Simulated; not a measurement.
InAgSe$_{2}$ in the chalcopyrite structure (space group I-42d, No. 122)

Space group I-42d (No. 122); a = b = 6.061 Å, c = 11.886 Å, α = β = γ = 90.00°

| atom | site | symmetry | x | y | z |
|---|---|---|---|---|---|
| Ag | 4a | -4.. | 0.0000 | 0.0000 | 0.0000 |
| In | 4b | -4.. | 0.0000 | 0.0000 | 0.5000 |
| Se | 8d | .2. | 0.2500 | 0.2503 | 0.3750 |
(The calculation used a cell of 8 atoms; values per cell refer to that cell.)

The values are results of PBEsol/PAW, spin-orbit coupling left out, not measurements. Settings: 8×8×8 k-points, 0.05 eV Fermi–Dirac smearing.

| Quantity | Value |
|---|---|
| Volume per atom | 27.29 Å³ |
| Density | 5.79 g/cm³ |
| Band gap | 0.08 eV (uncertain: the edges found on the path are not clean extrema) |
| Total energy | -5974.388 eV/atom (σ→0; compares only within this code and set-up) |

Whether these cells are dynamically stable was not tested. A zero or small gap of InAgSe2 can be the functional's error rather than a property of the material.
